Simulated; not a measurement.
## Alloy series in MoS2

Base system: MoS₂ in the 2H-MoS2 type structure (space group P6_3/mmc, No. 194; a = 3.149 Å, c = 12.090 Å; layered, stacked along the Cartesian z axis).

The other end (x = 1) is MoSe₂ (space group P6_3/mmc, No. 194; layered, stacked along the Cartesian z axis): 19.74 Å³/atom, gap 0.75 eV.

Se replaces a fraction x of S; each row is one arrangement (x, atoms in the cell, starting space group or random), fully relaxed.

The values are results of PBE-D3(BJ) (PAW, without spin-orbit coupling), not measurements.

```
Se fraction x           volume per atom (Å³/atom)
----------------------  -------------------------
0                                          17.309
0.25 (Pmm2, 12 atoms)                           ?
0.375 (P3m1, 12 atoms)                     18.183
0.5 (P3m1, 12 atoms)                       18.470
0.625 (P3m1, 12 atoms)                     18.789
0.75 (P2/m, 12 atoms)                      19.129
1                                          19.742
```

Problem. Fit V(x) = (1 − x) V(0) + x V(1) − b x(1 − x) with the ends held (b = 0 is Vegard's rule) to the rows shown and predict the withheld row.

Solution. Least squares on the printed values gives b = 0.16 Å³/atom, against 17.917 Å³/atom from the straight line alone (largest residual 0.025 Å³/atom); this predicts 17.887 Å³/atom, and the run gives 17.925 Å³/atom, 0.038 higher.

These are small ordered cells, not random alloys; other orderings at the same x differ. Stability against distortions was not tested.
